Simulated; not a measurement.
Base system: VN in the rock salt structure (space group Fm-3m, No. 225; ferromagnetic; relaxed with 0.1 eV smearing).

```yaml
crystal:
  lattice:
    - [0.00000, 2.05816, 2.05816]
    - [2.05816, 0.00000, 2.05816]
    - [2.05816, 2.05816, 0.00000]
  atoms:
    - { symbol: N, position: [0.00000, 0.00000, 0.00000] }
    - { symbol: V, position: [0.50000, 0.50000, 0.50000] }
```

Cartesian axes are those of the cell as printed.

Method: r2SCAN, PAW, cutoff 500 eV, without spin-orbit coupling.

Base values:

| Quantity | Result |
|---|---|
| Pressure | 0.0 GPa |

It is then changed as follows: biaxial strain −1.44 %, plane normal [001], relaxed out of plane (Cartesian); in-plane vectors clamped, the third vector and the atoms free.

What does the calculation give for the out-of-plane strain after the change?

The out-of-plane strain comes out as +0.22 %.

How does this affect the pressure?

The pressure (mean of the normal stresses, compression positive) goes from zero to 5.6 GPa.

Other magnetic orders, which the real material may have, were not ruled out. Whether these cells are dynamically stable was not tested. Seeded moments were not kept for biaxial strain −1.44 %, plane normal [001], relaxed out of plane and the base.
